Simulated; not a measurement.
## Sn: strain along the normal

Sn (diamond, Fd-3m, 34.969 Å³/atom at rest) under an equal strain ε in the (001) plane with the normal axis free, as in a coherent film. PBEsol in a plane-wave DFT program (PAW, default set), 420 eV, 15×15×15 Γ-centred mesh, Fermi-Dirac smearing 0.10 eV; ions are relaxed within the symmetry of each cell.

Here s stands for strain and y for normal strain.

```csv
strain (%),normal strain (%)
-1.50,1.54
-1.00,1.03
-0.50,0.52
0.00,0.00
0.50,-0.51
1.00,-1.00
1.50,-1.53
3.00,?
```

Taking a straight line for y over the 7 complete rows: Means: s 0, y 0.007. About the means, the sum of products is -7.1500 and the sum of squares of s is 7.0000; the slope is their ratio. Least squares gives y = 0.007 - 1.0214·s. Residuals (row less fit): 0.001, 0.002, 0.002, -0.007, -0.006, 0.014, -0.005; standard error 0.008 (degrees of freedom: 5). The slope, -1.02, is the elastic response of the normal axis, −2C12/C11 for this plane.

Problem. What does the fit predict for y at s = 3.00, and how far is the calculated value from it?

Solution. y = 0.007 - 1.0214 × 3.0 = -3.057%. The calculation gives -3.09%, 0.033% below the prediction (0.7 % of the range of y in the table). The row lies outside the fitted rows, so this is an extrapolation. From the scatter of the fitted rows alone, a prediction at this place has a standard error of 0.013%, so the miss is 2.5 times that.

The residuals, up to 0.014%, jump from row to row instead of following a smooth curve, as numerical scatter does (mesh, relaxation). So a miss this small is no firm sign of a nonlinear elastic response. This level leaves no gap over 0.05 eV at strain -1.50, -1.00, -0.50, 0.00, 0.50, 1.00, 1.50, 3.00, where the mesh may be coarse. Sn is here grey tin, stable below 13 °C. Rows are the converged runs of the series near zero and its far end; series whose fitted rows scatter by over a few per cent of the range, as at a crossing or softening among them, aren't shown in this form. Most that stay on the fit to the last digits aren't either.
